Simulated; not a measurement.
Adsorption energy and surface dipole of Cl on the 1x1 (100) surface of rock-salt ZrC (cut with top plane C + Zr), one in a 2x2 cell, started at the site 'top Zr', worked from the runs' numbers; total energies count from the potentials' own zero.

Host crystal: rock-salt ZrC, a metal or without a clear band gap (PBE).

These are RPBE, at the PBE geometry (plane waves to 420 eV, PAW) values and carry that method's errors.

Model: 33-atom slab, 7.0 Å thick at the start under the adsorbate (thin: gaps and levels are the slab's own), 4x4x1 mesh, Fermi-Dirac 0.1 eV, dipole correction, single point; on the structure that PBE left under its start's symmetry; no spin, no spin-orbit, no U, no dispersion correction. At the end it is bonded to Zr. In PBE it is, or lies within 0.03 eV of, the lowest of the starts that converged; the order may differ at this level.

```csv
quantity,value
slab with the adsorbate,-72189.747 eV
"clean slab, same cell and mesh",-71105.023 eV
"reference, ½ Cl2(g)",-1083.309 eV
area of the cell,44.35 Å²
change of the step from the bottom to the top vacuum level,1.917 eV
```

Question: What is the adsorption energy against this reference?

Answer: E(slab + adsorbate) − E(slab) − E(reference) = -1.42 eV, so in this state the adsorbate is more stable than in the reference, at a coverage of 2.25 a nm².

Question: What dipole does adsorption add to the slab along the outward normal (Helmholtz relation, ε₀ = 0.005526 e/(V·Å))?

Answer: p = −ε₀·A·ΔV = -0.470 e·Å = -2.26 D; its negative end points to the vacuum, which raises the vacuum level.
